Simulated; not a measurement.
Here is the system:

End structure of monolayer 1H WTe2 (a metastable form):

```
CELL_PARAMETERS angstrom
      3.55856     0.00000     0.00000
     -1.77928     3.08180     0.00000
      0.00000     0.00000    23.00000
ATOMIC_POSITIONS crystal
  W  0.33333 0.66667 0.50000
  Te 0.66667 0.33333 0.57885
  Te 0.66667 0.33333 0.42115
```

Model: 3-atom slab, 12x12x1 mesh, Fermi-Dirac 0.025 eV, dipole correction, single point; on the structure that PBE left under its start's symmetry; no spin, no spin-orbit, no U.

### Question
Give the gap of the slab on its k-mesh at the level r2SCAN, at the PBE geometry.

### Answer
1.15 eV

### Question
What is the computed highest filled level below the top vacuum level (r2SCAN, at the PBE geometry)?

### Answer
4.81 eV
